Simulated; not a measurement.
We consider MgO (model structure, from the CsCl type, Pm-3m, No. 221), described by PBE0 form with 20 % exact exchange (PAW).

Run with plane-wave cutoff 460 eV, 10×10×10 k mesh, Fermi–Dirac smearing 0.01 eV, scalar-relativistic PAW data made under PBE.

Cell (relaxed with PBEsol):

```
CELL_PARAMETERS angstrom
      2.63342     0.00000     0.00000
      0.00000     2.63342     0.00000
      0.00000     0.00000     2.63342
ATOMIC_POSITIONS crystal
  Mg 0.00000 0.00000 0.00000
  O  0.50000 0.50000 0.50000
```

Problem. Give the computed band gap and smallest direct gap on the k points sampled.

Solution. 
* **band gap**: 4.34 eV (on the SCF k mesh) (indirect)
* **smallest direct gap on the k points sampled**: 5.40 eV

Note: the cell keeps the symmetry of its start, so it can be a saddle point; cell and atoms aren't relaxed at this level (pressure -1.0 GPa).

Computed values are for the static lattice.

A model structure was made by putting elements into a prototype or built by hand; it is no filed structure, need not be a known phase, and can be a saddle point held by its symmetry.
